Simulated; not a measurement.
Starting structure for a constructed model of the (110) surface of bcc Mo, a cell of two sites (a+b, b-a) layer of Se, one a cell, on the site that continues the host's stacking (bottom of the slab: a bare face, its two planes held).

```
CELL_PARAMETERS angstrom
      1.82490     2.58080     0.00000
     -3.64980     2.58080     0.00000
      0.00000     0.00000    30.00000
ATOMIC_POSITIONS crystal
  Mo 0.50000 0.00000 0.27402
  Mo 0.00000 0.50000 0.27402
  Mo 0.00000 0.00000 0.34852
  Mo 0.50000 0.50000 0.34852
  Mo 0.50000 0.00000 0.42302
  Mo 0.00000 0.50000 0.42302
  Mo 0.00000 0.00000 0.49752
  Mo 0.50000 0.50000 0.49752
  Mo 0.50000 0.00000 0.57202
  Mo 0.00000 0.50000 0.57202
  Mo 0.00000 0.00000 0.64653
  Mo 0.50000 0.50000 0.64653
  Se 0.50000 0.00000 0.72598
```

Calculation: PBE (plane waves to 420 eV, PAW).

Slab: 13 atoms, 13.6 Å thick at the start with caps and adatoms (thin: gaps and levels are the slab's own); k 12x9x1, smearing 0.1 eV, dipole-corrected; 4 atoms held, the rest relaxed; held to the start's symmetry, so lower structures may exist; no spin, no spin-orbit, no U. Held atoms (counted from 1): 1, 2, 3, 4.

Problem. Which atoms move most when this structure relaxes, how far, and what energy is gained?

Solution. the energy falls by 0.97 eV. It is one candidate, not shown to be the stable structure of the face. Moves over a fifth of the largest (Å, atoms counted from 1):

```csv
atom,Δx,Δy,Δz
Se13,0.00,0.00,-0.51
```

Path of the relaxation:

```csv
step,E − E_final (eV),largest force component (eV/Å)
1,0.972,2.793
2,0.332,2.137
3,0.062,1.086
4,0.042,0.726
5,0.003,0.154
7,0.000,0.024
8,0.000,0.007
```
